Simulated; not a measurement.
Si vacancy + C vacancy (V_Si+V_C) in 6H silicon carbide (start: the Si(h) site; C(h) 1.90 Å away, along c; 144-site cell, 2×2×1 shifted sampling). The numbers are results of PBE, PAW (plane waves to 420 eV), not measurements. Total energies of the localised charge states, counted from that of charge +1, and their image corrections (point charge with alignment); the host's valence-band maximum lies at 9.344 eV on the cells' energy zero and its gap is 2.01 eV.

| charge | moment (μB) | E − E(first) (eV) | correction (eV) |
|---|---|---|---|
| +1 | 1.0 | 0.000 | -0.082 |
| 0 | 2.0 | 9.737 | -0.007 |
| −1 | 1.0 | 20.038 | 0.362 |
| −2 | 0.0 | 30.600 | 1.004 |

**Question.** Derive the transition levels above the valence-band maximum and say which of them are thermodynamic.

**Answer.** A level is the Fermi energy at which two charges have equal formation energy: ε(q/q′) = [E(q′) + corr(q′) − E(q) − corr(q)] / (q − q′) − E_VBM.
ε(+1/0) = [(9.737 + -0.007) − (0.000 + -0.082)] / 1 − 9.344 = 0.47 eV
ε(0/−1) = [(20.038 + 0.362) − (9.737 + -0.007)] / 1 − 9.344 = 1.33 eV
ε(−1/−2) = [(30.600 + 1.004) − (20.038 + 0.362)] / 1 − 9.344 = 1.86 eV
Thermodynamic levels at least 0.1 eV inside the gap: (+1/0) at 0.47 eV; (0/−1) at 1.33 eV; (−1/−2) at 1.86 eV. Corrections reach 1.00 eV, so the outer levels may be off by several tenths of an eV. Charges with a result: +2, +1, 0, −1, −2. Others weren't obtained, and one of them could lie lower, also by skipping a charge. Charge +2 has its level within 0.1 eV of a band edge or past it. The geometries come from one start. Flagged in the runs: a host whose relaxation on this sampling wasn't shown to rest.
